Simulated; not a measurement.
# Si: point defects

The reference is a 16-atom supercell of Si in the diamond structure (space group Fd-3m, No. 227; a = 5.444 Å) at its relaxed geometry.

One neutral defect a cell, atoms relaxed at fixed cell.

Computed with r2SCAN (PAW, no SOC).

```json
[
 {"variant": "perfect supercell", "pressure": "0.0 GPa", "largest displacement of a host atom from its site in the perfect cell": "–"},
 {"variant": "H interstitial (started 2.22 Å from the nearest host atom)", "pressure": "0.4 GPa", "largest displacement of a host atom from its site in the perfect cell": "0.03 Å"},
 {"variant": "Li interstitial (started 2.22 Å from the nearest host atom)", "pressure": "1.2 GPa", "largest displacement of a host atom from its site in the perfect cell": "0.06 Å"},
 {"variant": "Ti on a Si site", "pressure": "2.7 GPa", "largest displacement of a host atom from its site in the perfect cell": "0.10 Å"},
 {"variant": "Si interstitial (started 2.36 Å from the nearest host atom), symmetric start", "pressure": "3.1 GPa", "largest displacement of a host atom from its site in the perfect cell": "0.05 Å"},
 {"variant": "Ge on a Si site", "pressure": "0.6 GPa", "largest displacement of a host atom from its site in the perfect cell": "0.03 Å"}
]
```

The magnetic state is the one reached from the starting moments; the real material's order can differ, and small cells can't hold many antiferromagnetic ones. In so small a cell the defect repeats every few ångströms: this is an ordered compound, not a dilute defect. The mesh was chosen for an insulator and is coarse for the gapless case. Defects with a symmetric start kept the site's symmetry and may sit on a saddle; the others started slightly shaken. Seeded moments were not kept for H interstitial (started 2.22 Å from the nearest host atom), Li interstitial (started 2.22 Å from the nearest host atom), Ti on a Si site and Si interstitial (started 2.36 Å from the nearest host atom) and more.
